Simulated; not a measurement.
## A computed series for KZnF3: response to strain

Take KZnF3 in the cubic perovskite structure (space group Pm-3m, No. 221; a = 4.0523 Å) as the base. Axes: x, y, z lie along the cube axes.

Strains are applied to the cell and any free atomic positions relax.

Calculations: PBEsol (PAW, scalar-relativistic without spin-orbit coupling).

Notes on the quantities. energy relative to the base: free energy F.

```csv
uniaxial strain ε_zz (%),energy relative to the base (meV/atom)
-3,5.7
-2.4,3.6
-1.8,?
-1.2,0.9
-0.6,0.2
0,0.0
```

Fit ΔE = Aε² + Bε³ (ε in %) to the rows shown and predict the withheld row.

Least squares on the printed values gives A = 0.600 and B = -0.011 meV/atom (largest residual 0.0 meV/atom); this predicts 2.0 meV/atom, and the run gives 2.0 meV/atom, in agreement.

Whether these cells are dynamically stable was not tested. Many cubic perovskites are stable only at high temperature; tilts and polar distortions were not tested.
